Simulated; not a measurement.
Start from WSe2 in the 2H-MoS2 type structure (space group P6_3/mmc, No. 194; a = 3.2305 Å, c = 12.4113 Å; layered, stacked along the Cartesian z axis).

Modification: the layers are restacked (two layers a cell, both the same way round, unlike in 2H, second shifted by a/√3 one way, start P-6m2; a/√3 is a third of the long diagonal of a hexagonal layer's cell, and shifts in brackets are in units of the in-plane vectors) and relaxed.

Levels (PAW): PBEsol-D3(BJ) (420 eV, no spin-orbit coupling); r2SCAN (500 eV, no SOC); HSE06 (420 eV, without spin-orbit coupling).

One geometry, relaxed with PBEsol-D3(BJ), under each level:

```json
[
 {"level": "PBEsol-D3(BJ)", "band gap": "0.71 eV"},
 {"level": "r2SCAN", "band gap": "0.86 eV"},
 {"level": "HSE06", "band gap": "…"}
]
```

Give the withheld HSE06 results.


- HSE06, band gap: 1.17 eV

Single points use the geometry relaxed with PBEsol-D3(BJ). HSE06 gaps are upper bounds (no full band path). Spin-orbit coupling, missing from the scalar runs, can matter with W. Stability against distortions was not tested.
